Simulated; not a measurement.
Starting structure for a constructed model of the (100) surface of fcc Al, a pseudomorphic layer of Hf in the host's stacking (bottom of the slab: a bare face, its two planes held).

```yaml
crystal:
  lattice:
    - [2.85810, 0.00000, 0.00000]
    - [0.00000, 2.85810, 0.00000]
    - [0.00000, 0.00000, 28.50000]
  atoms:
    - { symbol: Al, position: [0.50000, 0.50000, 0.28195] }
    - { symbol: Al, position: [0.00000, 0.00000, 0.35286] }
    - { symbol: Al, position: [0.50000, 0.50000, 0.42377] }
    - { symbol: Al, position: [0.00000, 0.00000, 0.49468] }
    - { symbol: Al, position: [0.50000, 0.50000, 0.56559] }
    - { symbol: Al, position: [0.00000, 0.00000, 0.63650] }
    - { symbol: Hf, position: [0.50000, 0.50000, 0.71805] }
```

Method: PBE (plane waves to 420 eV, PAW).

Model: 7-atom slab, 12.4 Å thick at the start, 13x13x1 mesh, Fermi-Dirac 0.1 eV, dipole correction, 2 atoms held, the rest relaxed; held to the start's symmetry, so lower structures may exist; no spin, no spin-orbit, no U. Held atoms (counted from 1): 1, 2.

Q: Which atoms move most when this structure relaxes, how far, and what energy is gained?

A: the energy falls by 0.097 eV. It is one candidate, not shown to be the stable structure of the face. Moves over a fifth of the largest (Å, atoms counted from 1):

```json
[
 {"atom": "Hf7", "Δx": "0.00", "Δy": "0.00", "Δz": "-0.21"}
]
```

Path of the relaxation:

```json
[
 {"step": "1", "E − E_final (eV)": "0.097", "largest force component (eV/Å)": "0.775"},
 {"step": "2", "E − E_final (eV)": "0.019", "largest force component (eV/Å)": "0.479"},
 {"step": "3", "E − E_final (eV)": "0.000", "largest force component (eV/Å)": "0.054"},
 {"step": "4", "E − E_final (eV)": "0.000", "largest force component (eV/Å)": "0.008"}
]
```
